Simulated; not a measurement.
A self-consistent single point of KCl (Fm-3m, 2 atoms in the cell) with the unnamed code.

Method: LDA (PW92), PAW files made with PBE (plane waves; the unnamed code).

```xyz
2
Lattice="0.0000 3.1419 3.1419 3.1419 0.0000 3.1419 3.1419 3.1419 0.0000" Properties=species:S:1:pos:R:3 pbc="T T T"
K      0.0000     0.0000     0.0000
Cl     3.1419     3.1419     3.1419
```

Reference input (self-consistent single point, DFT, PBEsol, plane waves, PAW files made with PBE): kpoints.mp_grid.grid = 5 5 5; hamiltonian.xc = pbesol; hamiltonian.pseudopotentials = {kind: paw} (the program's default PAW files); scf.occupations.method = fermi_dirac; scf.occupations.width = 0.01 eV. This run's input differs from it in these lines:

Unnamed-code input:
```diff
@@ -12,3 +12,3 @@
 hamiltonian:
-  xc: pbesol
+  xc: lda
   pseudopotentials:
```

The program printed (abridged):

```
SCF iter   1: F=—  HF=-2545.166903 eV  |F-HF|=—  |Δ(HF+E_count)|=         —  Δρ=4.66e-2  dr2=2.20e0  ethr=3.10e-3  ⟨swp⟩=7.2  Hψ=840  notcnv=0
all-band conjugate gradients solve this SCF's bands
preconditioner: auto → none
SCF iter   2: F=—  HF=-2544.302266 eV  |F-HF|=—  |Δ(HF+E_count)|=   8.65e-1  Δρ=1.30e-2  dr2=1.56e-1  ethr=3.10e-3  ⟨swp⟩=4.0  Hψ=374  notcnv=0
SCF iter   3: F=—  HF=-2544.255216 eV  |F-HF|=—  |Δ(HF+E_count)|=   4.71e-2  Δρ=4.10e-3  dr2=1.29e-2  ethr=9.72e-4  ⟨swp⟩=2.3  Hψ=205  notcnv=0
SCF iter   4: F=—  HF=-2544.254069 eV  |F-HF|=—  |Δ(HF+E_count)|=   1.15e-3  Δρ=1.17e-3  dr2=8.19e-4  ethr=8.06e-5  ⟨swp⟩=3.8  Hψ=236  notcnv=0
SCF iter   5: F=—  HF=-2544.254282 eV  |F-HF|=—  |Δ(HF+E_count)|=   2.13e-4  Δρ=8.68e-5  dr2=5.96e-6  ethr=5.12e-6  ⟨swp⟩=3.2  Hψ=240  notcnv=0
SCF iter   6: F=—  HF=-2544.254282 eV  |F-HF|=—  |Δ(HF+E_count)|=   5.69e-7  Δρ=1.75e-5  dr2=1.70e-7  ethr=3.73e-8  ⟨swp⟩=2.0  Hψ=154  notcnv=0
SCF iter   7: F=-2544.254282 eV  HF=-2544.254282 eV  |F-HF|=1.57e-9  |Δ(HF+E_count)|=   6.10e-8  Δρ=3.13e-6  dr2=3.03e-9  ethr=6.25e-10  ⟨swp⟩=6.3  Hψ=663  notcnv=0
SCF 1 converged in 7 iterations: F = -2544.254282 eV  dr2 = 3.03e-9
Free energy (F): -2544.254282 eV
Internal energy: -2544.254282 eV  (E = F + TS)
E sigma→0 (E₀):  -2544.254282 eV
Fermi energy:    2.994109 eV
--- Forces (eV/Å), atoms counted from 1 ---
  atom   1  K     -0.00000000     0.00000000    -0.00000000
  atom   2  Cl     0.00000000    -0.00000000    -0.00000000
--- Stress (GPa, compression-positive) ---
       -1.896750       0.000000       0.000000
        0.000000      -1.896750       0.000000
        0.000000       0.000000      -1.896750
  P = ⅓ Tr σ = -1.8968 GPa (-18.968 kbar)
  The stress holds the Pulay correction. Without it, at fixed plane waves, as pw.x and ABINIT print it: P = -1.9016 GPa
```

The run converged in 7 iterations. Against the reference run the pressure goes from -0.34 to -1.90 GPa and the gap on the mesh goes from 5.041 to 4.759 eV.

The starting cell comes from a database of computed structures (which also holds hypothetical and non-ambient phases and stackings), without a prior relaxation at this level. The unnamed code's pressure includes its estimate of the finite-basis (Pulay) stress.
